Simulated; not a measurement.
# Point defect Al vacancy + O on the N site (V_Al+O_N) in wurtzite AlN

These are PBE, PAW (plane waves to 420 eV) values and carry that method's errors. Cell: 96 sites, 3×2×2 repeats of a cell of 8 atoms; final energies on a 2×2×2 shifted mesh. Sites at the start: the Al site; N 1.91 Å away, along c. Charged cells carry a point-charge image correction with potential alignment at far atoms. Dielectric constants: PBE linear response of the host. Host gap at this level: 4.03 eV. A cell of this size leaves errors of a few tenths of an eV. PBE underestimates the host's gap, which shifts levels and can delocalise carriers. Spin–orbit coupling is left out. Each state is the lowest found from its start.

Formation energies E_f are given with the Fermi level at the valence-band maximum. Chemical conditions: Al-rich (Δμ(Al) = 0.00 eV, Δμ(N) = -2.74 eV, Δμ(O) = -4.96 eV, bounded by corundum; only phases computed here count, gases as isolated molecules at 0 K); N-rich (Δμ(Al) = -2.74 eV, Δμ(N) = 0.00 eV, Δμ(O) = -3.14 eV, bounded by corundum; only phases computed here count, gases as isolated molecules at 0 K). Reference phases: Al: fcc Al, N: N2 molecule in a box, O: O2 molecule in a box.

The name describes the start; the neighbours show where the atoms ended.

Charges with a result: +1, 0, −1, −2. Others weren't obtained, and one of them could lie lower, also by skipping a charge.

| charge | moment (μB) | largest move off a lattice site (Å) | neighbours of the last O atom of the defect at the end (Å) | image correction with alignment (eV) | E_f, Al-rich (eV) | E_f, N-rich (eV) | above the lowest spin state (eV) |
|---|---|---|---|---|---|---|---|
| +1 | 3.0 | 0.27 | Al 1.86, Al 1.86, Al 1.86, Al 2.88, N 2.93, N 2.93, N 2.93 | 0.00 | 6.49 | 4.67 | 0.00 |
| +1 | 3.0 | 0.27 | Al 1.86, Al 1.86, Al 1.86, Al 2.88, N 2.93, N 2.93, N 2.93 | 0.00 | 6.49 | 4.67 | 0.00 |
| 0 | 2.0 | 0.25 | Al 1.85, Al 1.85, Al 1.85, Al 2.85, N 2.90, N 2.90, N 2.90 | 0.01 | 6.59 | 4.77 | 0.00 |
| 0 | not spin-polarised | 0.25 | Al 1.85, Al 1.85, Al 1.85, Al 2.85, N 2.90, N 2.90, N 2.90 | 0.00 | 6.98 | 5.15 | 0.38 |
| −1 | 1.0 | 0.25 | Al 1.84, Al 1.84, Al 1.84, Al 2.85, N 2.89, N 2.89, N 2.89 | 0.40 | 7.67 | 5.84 | 0.00 |
| −1 | 1.0 | 0.25 | Al 1.84, Al 1.84, Al 1.84, Al 2.85, N 2.89, N 2.89, N 2.89 | 0.40 | 7.67 | 5.84 | 0.00 |
| −2 | not spin-polarised | 0.26 | Al 1.84, Al 1.84, Al 1.84, Al 2.84, N 2.88, N 2.88, N 2.88 | 1.23 | 9.53 | 7.70 | 0.00 |
| −2 | 0.0 | 0.26 | Al 1.84, Al 1.84, Al 1.84, Al 2.84, N 2.88, N 2.88, N 2.88 | 1.23 | 9.53 | 7.70 | 0.00 |

Starting moments that weren't kept: charge +1 began with 1 μB and ended with 3.0; charge −1 began with 3 μB and ended with 1.0; charge −2 began with 2 μB and ended with 0.0.

Transition levels above the valence-band maximum: ε(+1/0) = 0.10 eV; ε(0/−1) = 1.07 eV; ε(−1/−2) = 1.86 eV. On the lower envelope of the bound states, inside the gap: (+1/0) at 0.10 eV; (0/−1) at 1.07 eV; (−1/−2) at 1.86 eV.

Flagged in the runs: a host whose relaxation on this sampling wasn't shown to rest, a strain field that reaches the edge of the cell.

All states together cost very roughly 4 core-hours.
